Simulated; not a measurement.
A periodic model of amorphous Si$_{16}$O$_{24}$C$_{16}$H$_{40}$:

```
CELL_PARAMETERS angstrom
     11.38288     0.00000     0.00000
      0.00000    11.38288     0.00000
      0.00000     0.00000    11.38288
ATOMIC_POSITIONS crystal
  Si 0.05113 0.89030 0.49896
  Si 0.54749 0.71592 0.57027
  Si 0.59455 0.11957 0.11920
  Si 0.87808 0.54054 0.01207
  Si 0.83865 0.24741 0.68958
  Si 0.67460 0.92847 0.15501
  Si 0.96811 0.62805 0.56189
  Si 0.92786 0.05586 0.86469
  Si 0.55432 0.78429 0.35429
  Si 0.89707 0.50735 0.80424
  Si 0.27804 0.40308 0.81099
  Si 0.64029 0.06263 0.75105
  Si 0.60764 0.99457 0.54613
  Si 0.35164 0.66992 0.75904
  Si 0.08243 0.71026 0.79681
  Si 0.41838 0.25282 0.83236
  O  0.09015 0.68524 0.94003
  O  0.55503 0.85608 0.49686
  O  0.71800 0.16893 0.67971
  O  0.75585 0.86302 0.05564
  O  0.79288 0.99064 0.82491
  O  0.71975 0.06594 0.18365
  O  0.00542 0.52341 0.46921
  O  0.25690 0.66891 0.25812
  O  0.50300 0.17743 0.21285
  O  0.92262 0.17819 0.78926
  O  0.65700 0.84971 0.27300
  O  0.21867 0.72480 0.75169
  O  0.20334 0.40379 0.93450
  O  0.34575 0.52784 0.77951
  O  0.39765 0.18465 0.96091
  O  0.82518 0.63932 0.56294
  O  0.50196 0.08780 0.50447
  O  0.03766 0.74849 0.52670
  O  0.41802 0.69825 0.63386
  O  0.81677 0.59834 0.88978
  O  0.02599 0.91125 0.35881
  O  0.96052 0.44873 0.92784
  O  0.55349 0.98069 0.09042
  O  0.93016 0.11667 0.29175
  C  0.92420 0.25411 0.55090
  C  0.20298 0.93707 0.53926
  C  0.56310 0.53050 0.38520
  C  0.33210 0.73811 0.26572
  C  0.41761 0.81543 0.27439
  C  0.54502 0.38513 0.21768
  C  0.92183 0.67465 0.22450
  C  0.57579 0.64806 0.43046
  C  0.79731 0.39914 0.73383
  C  0.04555 0.71247 0.04715
  C  0.12508 0.49495 0.44360
  C  0.56254 0.50017 0.26922
  C  0.03450 0.21433 0.53982
  C  0.95627 0.65320 0.09823
  C  0.01058 0.58574 0.71608
  C  0.51962 0.28314 0.27227
  H  0.12892 0.45622 0.35536
  H  0.96281 0.75420 0.26045
  H  0.15861 0.43044 0.50745
  H  0.08068 0.51941 0.70339
  H  0.90987 0.15249 0.36664
  H  0.94885 0.60030 0.27993
  H  0.85407 0.10505 0.25173
  H  0.54107 0.29920 0.82522
  H  0.96153 0.95330 0.57226
  H  0.21802 0.02741 0.50872
  H  0.70339 0.01877 0.45937
  H  0.88566 0.30302 0.47732
  H  0.21794 0.93283 0.63445
  H  0.33507 0.21899 0.00771
  H  0.72364 0.39145 0.79639
  H  0.07886 0.16916 0.61179
  H  0.18162 0.57313 0.44469
  H  0.76094 0.44105 0.65437
  H  0.62931 0.19520 0.02016
  H  0.40184 0.16791 0.73264
  H  0.55176 0.38195 0.12184
  H  0.77142 0.92946 0.88261
  H  0.43444 0.09201 0.55629
  H  0.11823 0.42113 0.93506
  H  0.09373 0.78239 0.09265
  H  0.08520 0.22518 0.45901
  H  0.81535 0.80509 0.07701
  H  0.55328 0.45967 0.44982
  H  0.41671 0.72492 0.85711
  H  0.63234 0.72847 0.66873
  H  0.02032 0.82398 0.77922
  H  0.40971 0.89384 0.21936
  H  0.19653 0.37874 0.70990
  H  0.50680 0.27231 0.36654
  H  0.82605 0.68182 0.23596
  H  0.99079 0.98736 0.33284
  H  0.57486 0.57081 0.20501
  H  0.26818 0.88054 0.49607
  H  0.77243 0.64525 0.49495
  H  0.79313 0.47475 0.08676
```

Methods: PBE, scalar-relativistic without spin-orbit coupling; r2SCAN, scalar-relativistic without spin-orbit coupling; HSE06, scalar-relativistic without spin-orbit coupling. Neutral PBE cell, which sets geometry, pressure and energy: sampling: a 2×2×2 Γ-centred mesh; Fermi-Dirac width 0.02 eV; no spin polarisation. Exact exchange is cut at the faces of this 11 Å cell, which leaves hybrid gaps a finite-size error.

The cell was made by melting and quenching with the CHGNet potential and then relaxed with DFT. O atoms were pushed apart during the dynamics, to hinder bonds among them. The hot cell started wider than the set density and was brought back towards it in steps. It is the lowest in DFT energy of 2 quenches. It is a model cell: composition and starting density were chosen by hand, and all elements were melted together. No dispersion term was used. Cooling ran many orders faster than in experiment, which tends to leave more defects and strain. Values belong to this one cell and scatter from quench to quench. The volume was held where the preparation left it. Cycles of charging lowered its energy after that relaxation.

**Question.** Give the pressure, the energy against reference phases and the spacing of the highest filled and lowest empty levels.

**Answer.** 
- Pressure on a 2×2×2 Γ-centred mesh = 0.12 GPa
- Largest force and stress component on that mesh (the relaxation ran on the zone centre alone) = 0.02 eV/Å and 0.3 GPa
- Energy relative to CH4 gas + alpha cristobalite + 6H silicon carbide + graphite (lowest mix at this level among the phases computed, not always the ambient ones) = 0.386 eV/atom
- Level gap on a 2×2×2 Γ-centred mesh (PBE) = 1.19 eV
- Level gap at the zone centre (PBE) = 1.19 eV
- Level gap at the zone centre (r2SCAN) = 1.34 eV
- Level gap at the zone centre (HSE06) = 2.08 eV
- Distance between the nearest levels spread over more than a fifth of the atoms or a third of the atoms of their main element (six at least) (PBE, zone centre) = 1.88 eV

**Question.** At PBE and the zone centre, how localised are the states just below and above the Fermi level (participation number: the atoms over which a state spreads)?

**Answer.** The highest filled state is spread over 8.3 atoms' worth, largest on C48, with weights by element (charge in smoothed Voronoi cells) C 0.70, H 0.12, O 0.10. The lowest empty state is spread over 2.5 atoms' worth, largest on Si8, with weights by element (charge in smoothed Voronoi cells) Si 0.65, O 0.19, H 0.15.

At PBE the levels at the empty edge of the gap are localised (band-tail or defect states), and the nearest spread-out levels lie 1.9 eV apart at the zone centre.

Bonds are counted up to Si-Si 2.60 Å, Si-O 2.26 Å, Si-C 2.19 Å, Si-H 1.72 Å, O-O 1.58 Å, O-C 1.62 Å, O-H 1.22 Å, C-C 1.78 Å, C-H 1.32 Å, H-H 0.90 Å. Two cations that share two anions don't count as bonded, nor two that share one unless they lie closer than Si-Si 2.38 Å, Si-C 2.00 Å, C-C 1.63 Å.

Added carriers, by PBE, scalar-relativistic without spin-orbit coupling run with an electronic-structure code on the zone centre alone. Charged cells keep the cell fixed and stand in a uniform background, with no image correction, at a width of 0.01 eV; where the count is odd the moment is locked at 1 μB, unless the neutral cell bore moments. Each starts from the undistorted neutral geometry alone. PBE's self-interaction favours spread-out carriers, so it can miss traps that a hybrid finds.

**Question.** What happens at PBE when the cell takes an extra electron and the atoms relax?

**Answer.** Relaxation lowers the charged cell by 0.57 eV. The largest moves are H78 1.62 Å, O21 1.11 Å, H79 0.82 Å, H67 0.80 Å. The level that holds the added charge spreads over 5.5 atoms' worth, most on Si8 (weight 0.35): a localised (trapped) carrier, which neighbours of that atom can share. No bond crosses its cut-off with a change of over 0.15 Å. Made neutral again at that geometry, the cell lies +0.34 eV from the neutral start (a closed shell was imposed there, with levels 0.46 eV apart, so this is an upper bound).

**Question.** What happens at PBE when the cell takes a hole and the atoms relax?

**Answer.** Relaxation lowers the charged cell by 0.42 eV. The largest moves are H95 0.72 Å, H88 0.55 Å, C48 0.44 Å, H57 0.44 Å. The level that was emptied spreads over 7.4 atoms' worth, most on C48 (weight 0.23): a partly localised carrier. No bond crosses its cut-off with a change of over 0.15 Å. Made neutral again at that geometry, the cell lies +0.47 eV from the neutral start (a closed shell was imposed there, with levels 0.16 eV apart, so this is an upper bound).

Ahead of the cycles of charging, a PBE run started with 1 μB on atoms that lack a bond or may hold spare charge lost its moments; other starts weren't tried.
